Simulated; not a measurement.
Consider the energy of one form of TlI over another. The value is E(A) − E(B), in meV per atom.

A: TlI (CsCl type, Pm-3m), 2 atoms in the cell, k-point mesh 8×8×8 on the run's own vectors.
```xyz
2
Lattice="4.1955 0.0000 0.0000 0.0000 4.1955 0.0000 0.0000 0.0000 4.1955" Properties=species:S:1:pos:R:3 pbc="T T T"
Tl     0.0000     0.0000     0.0000
I      2.0977     2.0977     2.0977
```

B: TlI (Cmcm), 4 atoms in the cell, k-point mesh 8×6×8 on the run's own vectors.
```cif
data_I2Tl2
_chemical_formula_sum 'Tl2 I2'
_space_group_name_H-M_alt 'P 1'
_space_group_IT_number 1
_cell_length_a 4.57609
_cell_length_b 5.23990
_cell_length_c 6.84507
_cell_angle_alpha 90.000
_cell_angle_beta 109.528
_cell_angle_gamma 90.000
loop_
_space_group_symop_operation_xyz
  'x, y, z'
loop_
_atom_site_label
_atom_site_type_symbol
_atom_site_fract_x
_atom_site_fract_y
_atom_site_fract_z
_atom_site_occupancy
Tl1 Tl 0.39214 0.25000 0.78429 1
Tl2 Tl 0.60786 0.75000 0.21571 1
I1 I 0.13447 0.25000 0.26893 1
I2 I 0.86553 0.75000 0.73107 1
```

Computed with an electronic-structure code (plane waves, PAW), the program's default PAW set, cutoff 420 eV, 500 eV for r2SCAN. The structures are at rest with PBE+D3(BJ); other levels are single points on them. HSE06 runs on coarser k-point meshes, mended by the PBE difference between the two meshes. Neutral cells; Fermi-Dirac smearing of at most 0.05 eV in the solids, energies taken to zero width. The lattices are those relaxed with PBE+D3(BJ), so at other levels the solids can be strained, which adds to the spread. A dispersion term (D3(BJ), or D4 for r2SCAN) was computed beside these levels and is taken off wherever the name lacks it. Static lattices, no vibrational contributions. The runs are scalar-relativistic, without spin-orbit coupling.

### Question
What is the computed value (r2SCAN+D4)?

### Answer
12 meV/atom for A less B, so TlI (Cmcm) (B) lies lower.

### Question
List the value at the remaining levels and say how far they part.

### Answer
| Functional | value (meV/atom) | less r2SCAN+D4 |
|---|---|---|
| PBE+D3(BJ) | 10 | -2 |
| r2SCAN | 19 | 7 |
| HSE06 | 24 | 12 |

The levels shown span 14 meV/atom, from PBE+D3(BJ) (10) to HSE06 (24).

The program is an electronic-structure code.
